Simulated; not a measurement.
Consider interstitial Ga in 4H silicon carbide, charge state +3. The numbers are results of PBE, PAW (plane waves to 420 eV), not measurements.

Cell of 72 host sites held at the relaxed PBE lattice; a 2×2×2 k-point mesh shifted by half a step along c; Fermi-Dirac width 0.01 eV, spin-restricted; finite-size errors left in. Static, classical nuclei. The charge state is imposed; whether it is stable for some Fermi level was not computed. Sites that were not tried may lie lower.

Relaxed starting cell (atoms counted from 1):

```yaml
crystal:
  lattice:
    - [9.28226, 0.00000, 0.00000]
    - [-4.64113, 8.03868, 0.00000]
    - [0.00000, 0.00000, 10.12928]
  atoms:
    - { symbol: Si, position: [0.99999, 0.00023, 0.49943] }
    - { symbol: Si, position: [0.00314, 0.33499, 0.50251] }
    - { symbol: Si, position: [0.99998, 0.66662, 0.49943] }
    - { symbol: Si, position: [0.33092, 0.99888, 0.50154] }
    - { symbol: Si, position: [0.33160, 0.33499, 0.50251] }
    - { symbol: Si, position: [0.33159, 0.66344, 0.50251] }
    - { symbol: Si, position: [0.66770, 0.99888, 0.50154] }
    - { symbol: Si, position: [0.66769, 0.33567, 0.50156] }
    - { symbol: Si, position: [0.66636, 0.66661, 0.49943] }
    - { symbol: Si, position: [0.99936, 0.99895, 0.99910] }
    - { symbol: Si, position: [0.00112, 0.33397, 0.99919] }
    - { symbol: Si, position: [0.99935, 0.66726, 0.99911] }
    - { symbol: Si, position: [0.31379, 0.99031, 0.98545] }
    - { symbol: Si, position: [0.33258, 0.33396, 0.99918] }
    - { symbol: Si, position: [0.33259, 0.66547, 0.99919] }
    - { symbol: Si, position: [0.67628, 0.99032, 0.98547] }
    - { symbol: Si, position: [0.67627, 0.35279, 0.98548] }
    - { symbol: Si, position: [0.66766, 0.66726, 0.99911] }
    - { symbol: Si, position: [0.22060, 0.11193, 0.74683] }
    - { symbol: Si, position: [0.22209, 0.44444, 0.75094] }
    - { symbol: Si, position: [0.22060, 0.77549, 0.74680] }
    - { symbol: Si, position: [0.55541, 0.11109, 0.74294] }
    - { symbol: Si, position: [0.55461, 0.44596, 0.74685] }
    - { symbol: Si, position: [0.55462, 0.77547, 0.74682] }
    - { symbol: Si, position: [0.89108, 0.11192, 0.74683] }
    - { symbol: Si, position: [0.89108, 0.44596, 0.74684] }
    - { symbol: Si, position: [0.88878, 0.77780, 0.74822] }
    - { symbol: Si, position: [0.11096, 0.22217, 0.25131] }
    - { symbol: Si, position: [0.11096, 0.55560, 0.25132] }
    - { symbol: Si, position: [0.10567, 0.88624, 0.25138] }
    - { symbol: Si, position: [0.43459, 0.23202, 0.26268] }
    - { symbol: Si, position: [0.44439, 0.55560, 0.25132] }
    - { symbol: Si, position: [0.43455, 0.86938, 0.26269] }
    - { symbol: Si, position: [0.79717, 0.23203, 0.26269] }
    - { symbol: Si, position: [0.78033, 0.56090, 0.25138] }
    - { symbol: Si, position: [0.78034, 0.88624, 0.25137] }
    - { symbol: C, position: [0.99962, 0.99949, 0.68581] }
    - { symbol: C, position: [0.00117, 0.33399, 0.68811] }
    - { symbol: C, position: [0.99961, 0.66695, 0.68581] }
    - { symbol: C, position: [0.33224, 0.99953, 0.68821] }
    - { symbol: C, position: [0.33256, 0.33399, 0.68811] }
    - { symbol: C, position: [0.33255, 0.66536, 0.68811] }
    - { symbol: C, position: [0.66703, 0.99951, 0.68822] }
    - { symbol: C, position: [0.66702, 0.33431, 0.68824] }
    - { symbol: C, position: [0.66708, 0.66694, 0.68582] }
    - { symbol: C, position: [0.00026, 0.00074, 0.18644] }
    - { symbol: C, position: [0.00373, 0.33527, 0.18660] }
    - { symbol: C, position: [0.00026, 0.66633, 0.18645] }
    - { symbol: C, position: [0.32918, 0.99800, 0.18859] }
    - { symbol: C, position: [0.33128, 0.33528, 0.18659] }
    - { symbol: C, position: [0.33129, 0.66283, 0.18659] }
    - { symbol: C, position: [0.66857, 0.99802, 0.18863] }
    - { symbol: C, position: [0.66856, 0.33738, 0.18858] }
    - { symbol: C, position: [0.66583, 0.66632, 0.18645] }
    - { symbol: C, position: [0.21932, 0.11311, 0.93525] }
    - { symbol: C, position: [0.22210, 0.44446, 0.93878] }
    - { symbol: C, position: [0.21932, 0.77304, 0.93525] }
    - { symbol: C, position: [0.55545, 0.11114, 0.93270] }
    - { symbol: C, position: [0.55347, 0.44727, 0.93528] }
    - { symbol: C, position: [0.55346, 0.77304, 0.93527] }
    - { symbol: C, position: [0.89354, 0.11311, 0.93526] }
    - { symbol: C, position: [0.89354, 0.44727, 0.93528] }
    - { symbol: C, position: [0.88879, 0.77782, 0.93701] }
    - { symbol: C, position: [0.11106, 0.22238, 0.43816] }
    - { symbol: C, position: [0.11105, 0.55554, 0.43817] }
    - { symbol: C, position: [0.11100, 0.88893, 0.43726] }
    - { symbol: C, position: [0.44368, 0.22292, 0.44341] }
    - { symbol: C, position: [0.44421, 0.55553, 0.43817] }
    - { symbol: C, position: [0.44367, 0.88761, 0.44342] }
    - { symbol: C, position: [0.77897, 0.22292, 0.44343] }
    - { symbol: C, position: [0.77766, 0.55558, 0.43725] }
    - { symbol: C, position: [0.77767, 0.88892, 0.43726] }
    - { symbol: Ga, position: [0.55542, 0.11110, 0.12375] }
```
Cell charge +3.

End state 1 differs by these moves (Å; atoms that move under 0.08 Å are left out):

```json
[
 {"atom": "4", "element": "Si", "Δx": "-0.10", "Δy": "-0.06", "Δz": "0.09"},
 {"atom": "7", "element": "Si", "Δx": "0.10", "Δy": "-0.06", "Δz": "0.09"},
 {"atom": "8", "element": "Si", "Δx": "0.00", "Δy": "0.11", "Δz": "0.09"},
 {"atom": "13", "element": "Si", "Δx": "0.13", "Δy": "0.08", "Δz": "0.10"},
 {"atom": "16", "element": "Si", "Δx": "-0.13", "Δy": "0.08", "Δz": "0.10"},
 {"atom": "17", "element": "Si", "Δx": "0.00", "Δy": "-0.16", "Δz": "0.10"},
 {"atom": "31", "element": "Si", "Δx": "0.01", "Δy": "0.00", "Δz": "-0.30"},
 {"atom": "33", "element": "Si", "Δx": "0.00", "Δy": "0.01", "Δz": "-0.30"},
 {"atom": "34", "element": "Si", "Δx": "-0.01", "Δy": "0.00", "Δz": "-0.30"},
 {"atom": "73", "element": "Ga", "Δx": "0.00", "Δy": "0.00", "Δz": "2.36"}
]
```

Task: Predict the forward and backward barriers to end state 1 from PBE, PAW.

Result: forward 2.36 eV, backward 2.00 eV; at the saddle point atom 73 has neighbours 3 C at 1.94; 3 Si at 2.15 Å. The check of the saddle point's order was inconclusive, and it lies on a symmetry element of the cell, where a band can be held.
